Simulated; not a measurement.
Electronic density of states of amorphous In₉Ga₉Zn₉O₃₉W, density 5.91 g/cm³, on a 2×2×2 Γ-centred mesh with a Gaussian width of 0.1 eV; energies count from the Fermi level, whose place inside the gap is arbitrary. Cell and mesh are small, so fine structure isn't converged. Calculation: PBE, scalar-relativistic without spin-orbit coupling (plane waves to 420 eV, PAW). Sampling: a 2×2×2 Γ-centred mesh; Fermi-Dirac width 0.02 eV; no spin polarisation. At PBE the levels at the filled edge of the gap are localised (band-tail or defect states), and the nearest spread-out levels lie 1.0 eV apart at the zone centre.

A CHGNet melt-quench gave the starting glass, which DFT then relaxed. O atoms were pushed apart under 1.9 Å during the dynamics, to hinder bonds among them. The hot cell started wider than the set density and was brought back towards it in steps. It is the lowest in DFT energy of 2 quenches. It is a model cell: composition and starting density were chosen by hand, and all elements were melted together. No dispersion term was used. Its density started from a set value of 5.97 and ended at 5.91 g/cm³. The quench (nominally 210 K/ps over its main leg) was far faster than any real one, so the model tends to hold more defects than a real film. Values belong to this one cell and scatter from quench to quench. Volume and shape were free in the relaxation.

(E - EF (eV), states/(eV atom)): (-12.00, 0.00); (-11.90, 0.00); (-11.80, 0.00); (-11.70, 0.00); (-11.60, 0.00); (-11.50, 0.00); (-11.40, 0.00); (-11.30, 0.00); (-11.20, 0.00); (-11.10, 0.00); (-11.00, 0.00); (-10.90, 0.00); (-10.80, 0.00); (-10.70, 0.00); (-10.60, 0.00); (-10.50, 0.00); (-10.40, 0.00); (-10.30, 0.00); (-10.20, 0.00); (-10.10, 0.00); (-10.00, 0.00); (-9.90, 0.00); (-9.80, 0.00); (-9.70, 0.00); (-9.60, 0.00); (-9.50, 0.00); (-9.40, 0.00); (-9.30, 0.00); (-9.20, 0.00); (-9.10, 0.00); (-9.00, 0.00); (-8.90, 0.00); (-8.80, 0.00); (-8.70, 0.00); (-8.60, 0.00); (-8.50, 0.00); (-8.40, 0.00); (-8.30, 0.00); (-8.20, 0.00); (-8.10, 0.00); (-8.00, 0.00); (-7.90, 0.00); (-7.80, 0.00); (-7.70, 0.00); (-7.60, 0.00); (-7.50, 0.00); (-7.40, 0.00); (-7.30, 0.00); (-7.20, 0.05); (-7.10, 0.16); (-7.00, 0.27); (-6.90, 0.40); (-6.80, 0.46); (-6.70, 0.46); (-6.60, 0.45); (-6.50, 0.46); (-6.40, 0.47); (-6.30, 0.53); (-6.20, 0.58); (-6.10, 0.66); (-6.00, 0.68); (-5.90, 0.77); (-5.80, 0.92); (-5.70, 1.09); (-5.60, 1.23); (-5.50, 1.28); (-5.40, 1.17); (-5.30, 1.05); (-5.20, 1.04); (-5.10, 1.06); (-5.00, 1.07); (-4.90, 1.02); (-4.80, 0.96); (-4.70, 0.90); (-4.60, 0.80); (-4.50, 0.75); (-4.40, 0.70); (-4.30, 0.72); (-4.20, 0.66); (-4.10, 0.60); (-4.00, 0.63); (-3.90, 0.65); (-3.80, 0.66); (-3.70, 0.68); (-3.60, 0.66); (-3.50, 0.61); (-3.40, 0.62); (-3.30, 0.61); (-3.20, 0.61); (-3.10, 0.69); (-3.00, 0.67); (-2.90, 0.68); (-2.80, 0.75); (-2.70, 0.74); (-2.60, 0.77); (-2.50, 0.78); (-2.40, 0.81); (-2.30, 0.86); (-2.20, 0.78); (-2.10, 0.77); (-2.00, 0.82); (-1.90, 0.86); (-1.80, 0.80); (-1.70, 0.84); (-1.60, 0.99); (-1.50, 1.01); (-1.40, 0.99); (-1.30, 0.94); (-1.20, 0.78); (-1.10, 0.58); (-1.00, 0.45); (-0.90, 0.43); (-0.80, 0.46); (-0.70, 0.38); (-0.60, 0.19); (-0.50, 0.13); (-0.40, 0.16); (-0.30, 0.09); (-0.20, 0.01); (-0.10, 0.00); (0.00, 0.00); (0.10, 0.00); (0.20, 0.01); (0.30, 0.02); (0.40, 0.01); (0.50, 0.00); (0.60, 0.00); (0.70, 0.00); (0.80, 0.00); (0.90, 0.00); (1.00, 0.00); (1.10, 0.00); (1.20, 0.01); (1.30, 0.04); (1.40, 0.04); (1.50, 0.03); (1.60, 0.04); (1.70, 0.05); (1.80, 0.06); (1.90, 0.07); (2.00, 0.05); (2.10, 0.06); (2.20, 0.11); (2.30, 0.14); (2.40, 0.17); (2.50, 0.18); (2.60, 0.16); (2.70, 0.10); (2.80, 0.11); (2.90, 0.15); (3.00, 0.15); (3.10, 0.17); (3.20, 0.14); (3.30, 0.15); (3.40, 0.15); (3.50, 0.21); (3.60, 0.22); (3.70, 0.18); (3.80, 0.16); (3.90, 0.16); (4.00, 0.20); (4.10, 0.20); (4.20, 0.17); (4.30, 0.22); (4.40, 0.25); (4.50, 0.26); (4.60, 0.25); (4.70, 0.26); (4.80, 0.29); (4.90, 0.29); (5.00, 0.30); (5.10, 0.31); (5.20, 0.29); (5.30, 0.26); (5.40, 0.21); (5.50, 0.22); (5.60, 0.27); (5.70, 0.32); (5.80, 0.37); (5.90, 0.38); (6.00, 0.37); (6.10, 0.38); (6.20, 0.41); (6.30, 0.36); (6.40, 0.30); (6.50, 0.30); (6.60, 0.29); (6.70, 0.27); (6.80, 0.27); (6.90, 0.28); (7.00, 0.30); (7.10, 0.29); (7.20, 0.35); (7.30, 0.33); (7.40, 0.32)

The level gap on this mesh is 0.67 eV; the broadening fills part of it in the curve.
